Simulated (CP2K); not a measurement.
Worked example: self-consistent single point of Tl₃Si (P1, 16 atoms in the cell) in CP2K.

Method: PBEsol, GPW, DZVP-MOLOPT-SR-GTH basis, GTH-PBE potentials (GTH_POTENTIALS) run with CP2K.

The change in words: 2 x 2 x 1 supercell, mesh divided and rounded up; ADDED_MOS: 8 → 27; KPOINTS/SCHEME: MONKHORST-PACK 5 5 5 → MONKHORST-PACK 3 3 5. Reference geometry:
```
Tl3Si
1.0
    4.78374     0.00000     0.00000
    0.00000     4.78374     0.00000
    0.00000     0.00000     4.78374
Tl Si
3 1
Direct
  0.98724   0.51216   0.50545
  0.48297   0.99737   0.49068
  0.52056   0.50302   0.01453
  0.00922   0.98745   0.98934
```

Reference input (self-consistent single point, DFT PBEsol, GPW, DZVP-MOLOPT-SR-GTH basis, GTH-PBE potentials (GTH_POTENTIALS)): CUTOFF = 500 Ry; REL_CUTOFF = 40 Ry; SMEAR/METHOD = FERMI_DIRAC; ELECTRONIC_TEMPERATURE = 1160.45 K; KPOINTS/SCHEME = MONKHORST-PACK 5 5 5; XC_FUNCTIONAL = PBE:PBESOL; Tl/BASIS_SET = DZVP-MOLOPT-SR-GTH; Tl/POTENTIAL = GTH-PBE-q13; Si/BASIS_SET = DZVP-MOLOPT-SR-GTH; Si/POTENTIAL = GTH-PBE-q4; METHOD = GPW; EPS_DEFAULT = 1e-10. This run's input differs from it in these lines:

```diff
@@ -24,3 +24,3 @@
       MAX_SCF 100
-      ADDED_MOS 8
+      ADDED_MOS 27
       &DIAGONALIZATION
@@ -40,3 +40,3 @@
     &KPOINTS
-      SCHEME MONKHORST-PACK 5 5 5
+      SCHEME MONKHORST-PACK 3 3 5
     &END KPOINTS
@@ -66,4 +66,4 @@
     &CELL
-      A 4.78374000 0.00000000 0.00000000
-      B 0.00000000 4.78374000 0.00000000
+      A 9.56748000 0.00000000 0.00000000
+      B 0.00000000 9.56748000 0.00000000
       C 0.00000000 0.00000000 4.78374000
@@ -72,6 +72,18 @@
     &COORD
-      Tl      -0.06102617     2.45005941     2.41793660
-      Tl       2.31042204    -0.01256688     2.34727598
-      Tl       2.49024283     2.40630254     0.06951731
-      Si       0.04410130    -0.06005507    -0.05098510
+      Tl      -0.06102139     2.45005941     2.41793660
+      Tl      -0.06102139     7.23379941     2.41793660
+      Tl       4.72271861     2.45005941     2.41793660
+      Tl       4.72271861     7.23379941     2.41793660
+      Tl       2.31042204    -0.01257167     2.34727598
+      Tl       2.31042204     4.77116833     2.34727598
+      Tl       7.09416204    -0.01257167     2.34727598
+      Tl       7.09416204     4.77116833     2.34727598
+      Tl       2.49024283     2.40630733     0.06951731
+      Tl       2.49024283     7.19003776     0.06951731
+      Tl       7.27398283     2.40630733     0.06951731
+      Tl       7.27398283     7.19003776     0.06951731
+      Si       0.04410608    -0.06005507    -0.05098510
+      Si       0.04410608     4.72368493    -0.05098510
+      Si       4.82784608    -0.06005507    -0.05098510
+      Si       4.82784608     4.72368493    -0.05098510
     &END COORD
```

Log, with long lists cut:

```
 SCF WAVEFUNCTION OPTIMIZATION

  Step     Update method      Time    Convergence         Total energy    Change
     1 NoMix/Diag. 0.30E+00      -     0.65056139      -614.0591203657 -6.14E+02
     2 Broy./Diag. 0.30E+00      -     0.01031032      -617.7363391146 -3.68E+00
     3 Broy./Diag. 0.30E+00      -     0.03482109      -615.1623265604  2.57E+00
     4 Broy./Diag. 0.30E+00      -     0.00487483      -613.4414776940  1.72E+00
     5 Broy./Diag. 0.30E+00      -     0.00356296      -613.3858426864  5.56E-02
     6 Broy./Diag. 0.30E+00      -     0.00093837      -613.4210997732 -3.53E-02
   [... lines left out ...]
    11 Broy./Diag. 0.30E+00      -     0.00002834      -613.4589306277 -1.07E-03
    12 Broy./Diag. 0.30E+00      -     0.00001000      -613.4591616538 -2.31E-04
    13 Broy./Diag. 0.30E+00      -     0.00000657      -613.4591898028 -2.81E-05
    14 Broy./Diag. 0.30E+00      -     0.00000102      -613.4591609292  2.89E-05
    15 Broy./Diag. 0.30E+00      -     0.00000110      -613.4591609650 -3.58E-08
    16 Broy./Diag. 0.30E+00      -     0.00000078      -613.4591689215 -7.96E-06
    17 Broy./Diag. 0.30E+00      -     0.00000028      -613.4591710661 -2.14E-06
    18 Broy./Diag. 0.30E+00      -     0.00000008      -613.4591723084 -1.24E-06
  *** SCF run converged in    18 steps ***

  Overlap energy of the core charge distribution:               0.00000000000086
  Self energy of the core charge distribution:              -1081.19240192606389
  Core Hamiltonian energy:                                    313.07340690337685
  Hartree energy:                                             237.80990846637943
  Exchange-correlation energy:                                -83.13830437198789
  Electronic entropic energy:                                  -0.01178138102369
  Fermi energy:                                                 0.23479742684839

  Total energy:                                              -613.45917230844884
  Total energy (extrapolated to T->0):                       -613.45328161793702

   [... lines left out ...]

 STRESS| Analytical stress tensor [bar]
 STRESS|                        x                   y                   z
 STRESS|      x       -1.32200752404E+04   8.69294791620E+02   2.84366412078E+02
 STRESS|      y        8.69294791620E+02  -1.38874214479E+04   8.40706292426E+02
 STRESS|      z        2.84366412078E+02   8.40706292426E+02  -2.19249684286E+04
 STRESS| 1/3 Trace                                            -1.63441550390E+04
```

The run converged in 18 iterations. Against the reference run the free energy goes down by 2.3 meV/atom, the pressure hardly changes (-1.67 to -1.63 GPa) and the largest force goes from 0.266 to 0.285 eV/Å. The supercell only repeats the same crystal, so these shifts are no effect of its size: rounding up made the k-mesh effectively denser along a and b but not along c, and the energy, forces and stress aren't converged with the mesh. The steady pressure hides larger changes in the single stress components (zz: -1.54 to -2.19 GPa).

The starting cell comes from a database of computed structures (which also holds hypothetical and non-ambient phases and stackings), without a prior relaxation at this level. Its atoms were displaced at random from the sites of space group no. 221. Values carry the incompleteness of an atom-centred basis. The potentials were made for another functional than the one used.

Cost on one core of a shared machine: roughly 3 min.
